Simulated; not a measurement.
A 47-atom cell of Si vacancy in TiSi2 (Fddd), charge 0, off equilibrium (a step of a relaxation). All values below come from PBE, PAW (plane waves to 420 eV). 4×5×4 shifted k-points, no spin polarisation. The relaxation began from host sites. No random moves were made, so the site's symmetry is held.

```
47
Lattice="9.610 0.000 0.000 0.000 8.265 0.000 0.000 0.000 8.567" Properties=species:S:1:pos:R:3 pbc="T T T"
Ti     0.000     0.000     4.283
Ti     0.000     4.132     0.000
Ti     1.201     2.066     6.425
Ti     1.201     6.198     2.142
Ti     2.402     0.000     0.000
Ti     2.402     4.132     4.283
Ti     3.604     2.066     2.142
Ti     3.604     6.198     6.425
Si     0.000     2.785     4.283
Si     0.000     5.480     4.283
Si     0.000     6.917     0.000
Si     1.201     0.718     2.142
Si     1.201     3.414     2.142
Si     1.201     4.851     6.425
Si     1.201     7.546     6.425
Si     2.402     1.348     4.283
Si     2.402     2.785     0.000
Si     2.402     5.480     0.000
Si     2.402     6.917     4.283
Si     3.604     0.718     6.425
Si     3.604     3.414     6.425
Si     3.604     4.851     2.142
Si     3.604     7.546     2.142
Ti     4.805     0.000     4.283
Ti     4.805     4.132     0.000
Ti     6.006     2.066     6.425
Ti     6.006     6.198     2.142
Ti     7.208     0.000     0.000
Ti     7.208     4.132     4.283
Ti     8.409     2.066     2.142
Ti     8.409     6.198     6.425
Si     4.805     1.348     0.000
Si     4.805     2.785     4.283
Si     4.805     5.480     4.283
Si     4.805     6.917     0.000
Si     6.006     0.718     2.142
Si     6.006     3.414     2.142
Si     6.006     4.851     6.425
Si     6.006     7.546     6.425
Si     7.208     1.348     4.283
Si     7.208     2.785     0.000
Si     7.208     5.480     0.000
Si     7.208     6.917     4.283
Si     8.409     0.718     6.425
Si     8.409     3.414     6.425
Si     8.409     4.851     2.142
Si     8.409     7.546     2.142
```

Question: Which atoms (counted from 1) feel the largest forces, and how much energy is released by the end of this relaxation?

Answer: 
```json
[
 {"atom": "Si17", "Fx": "-0.35", "Fy": "-0.18", "Fz": "0.07", "size (eV/Å)": "0.40"},
 {"atom": "Si41", "Fx": "0.35", "Fy": "-0.18", "Fz": "-0.07", "size (eV/Å)": "0.40"}
]
```
Relaxation lowers the energy by 0.11 eV.
